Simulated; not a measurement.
**Step by step: formation energy of MgO (distorted rock salt, I4/mmm) from the elements**

This concerns the formation energy of MgO (distorted rock salt, I4/mmm) from the elements. Reaction: Mg (hcp) + 1/2 O2 (gas) → MgO (distorted rock salt). A negative value means that the right-hand side lies lower. The value is per atom of the solid.

MgO (distorted rock salt, I4/mmm), 4 atoms in the cell, strained: lattice held at the given values. Conventional cell: a = b = 2.9684 Å, c = 4.2214 Å, α = β = γ = 90.00°.

Setting: static, neutral cells (PAW) whose structures rest at the PBE level. The program runs with its default PAW set. Other levels take these structures. The lattices are those relaxed with PBE or held as stated, so at other levels the solids can be strained, which adds to the spread. A dispersion term (D3(BJ), or D4 for r2SCAN) was computed beside these levels and is taken off wherever the name lacks it.

Total energies of the cells in eV, at zero smearing width. They compare only within one column; the weights balance every element.

| cell | atoms | weight | PBE | LDA |
|---|---|---|---|---|
| MgO (distorted rock salt) | 4 | +1 | -4988.25613 | -4920.10961 |
| Mg (hcp) | 2 | −1 | -3847.60604 | -3803.18790 |
| O2 (gas) | 2 | −1 | -1129.93688 | -1104.69203 |

PBE: (-4988.25613) − (-3847.60604) − (-1129.93688) = -10.713 eV; dividing by 4 atoms gives -2.68 eV/atom.

LDA: (-4920.10961) − (-3803.18790) − (-1104.69203) = -12.230 eV; dividing by 4 atoms gives -3.06 eV/atom.

What follows from the PBE value: A formula unit of MgO has 2 atoms, so it forms with -2.6783 × 2 = -5.357 eV, or -516.9 kJ/mol at 96.485 kJ/mol per eV.
